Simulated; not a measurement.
A periodic model of amorphous Hf18O37H2: The frame is taken from the quench, at a set temperature of 300 K (mean kinetic temperature of the stretch 360 K), run with the CHGNet potential and a short-range wall. O atoms were pushed apart under 1.9 Å during the dynamics, to hinder bonds among them. The volume is set by the preparation, not predicted. It is a model cell: composition and starting density were chosen by hand, and all elements were melted together. The stretch lasted under a few ps.

```
Hf18H2O37
1.0
    8.97223     0.00000     0.00000
    0.00000     8.97223     0.00000
    0.00000     0.00000     8.97223
Hf O H
18 37 2
Direct
  0.50409   0.87333   0.58247
  0.36084   0.19830   0.79518
  0.54116   0.40573   0.00796
  0.78404   0.41123   0.70618
  0.23373   0.53982   0.68461
  0.93475   0.72954   0.56628
  0.21905   0.97946   0.26465
  0.67240   0.53807   0.33677
  0.33417   0.82776   0.91818
  0.32926   0.64146   0.34818
  0.97530   0.04006   0.86065
  0.90006   0.22299   0.16352
  0.71387   0.73430   0.90259
  0.93807   0.82136   0.17674
  0.15762   0.51505   0.02952
  0.87958   0.07696   0.50595
  0.60123   0.01886   0.08985
  0.18948   0.32816   0.43190
  0.21317   0.01068   0.86979
  0.74788   0.70311   0.68502
  0.93921   0.60192   0.07444
  0.38754   0.72108   0.71535
  0.87638   0.66317   0.36078
  0.72369   0.51149   0.90275
  0.56329   0.90762   0.87739
  0.42712   0.07335   0.64121
  0.55843   0.32509   0.78181
  0.18711   0.47658   0.25261
  0.47717   0.19847   0.02897
  0.70152   0.95333   0.53249
  0.71969   0.39767   0.49510
  0.70397   0.80983   0.13992
  0.49091   0.65498   0.98151
  0.97400   0.25162   0.38222
  0.01179   0.91886   0.38578
  0.32203   0.42071   0.91144
  0.04422   0.02507   0.11439
  0.28490   0.17211   0.32849
  0.47044   0.51821   0.20895
  0.87320   0.19785   0.69618
  0.16978   0.67290   0.87369
  0.03610   0.32273   0.01729
  0.39531   0.93944   0.12574
  0.98056   0.93551   0.66024
  0.74867   0.08465   0.25763
  0.19024   0.75550   0.16006
  0.33256   0.86138   0.42666
  0.90694   0.84769   0.93329
  0.54897   0.69404   0.41576
  0.73288   0.39080   0.16791
  0.98180   0.52617   0.67912
  0.79419   0.12757   0.98067
  0.35613   0.47204   0.49708
  0.19812   0.30475   0.66222
  0.14752   0.64998   0.51541
  0.49384   0.65571   0.09091
  0.86856   0.53179   0.11175
```

Level of theory: PBE, scalar-relativistic without spin-orbit coupling (plane waves to 420 eV, PAW). Sampling: the zone centre alone; Fermi-Dirac width 0.02 eV; no spin polarisation.

What static pressure (without the ions' kinetic part) does the frame have on this sampling and cutoff?

3.97 GPa

Which atoms bear the largest forces, and how large is the r.m.s. force component?

Hf15 (3.90 eV/Å along [-0.58, -0.34, 0.74]), Hf14 (2.34 eV/Å along [-0.66, -0.73, 0.19]), Hf17 (2.17 eV/Å along [0.92, 0.30, 0.25]), O21 (2.07 eV/Å along [0.44, 0.88, -0.18]), Hf3 (2.01 eV/Å along [0.80, 0.45, -0.40]), Hf8 (1.96 eV/Å along [0.93, -0.35, 0.04]), O49 (1.93 eV/Å along [-0.47, 0.61, 0.63]), Hf16 (1.86 eV/Å along [-0.86, -0.21, -0.46]). The r.m.s. component is 0.73 eV/Å.
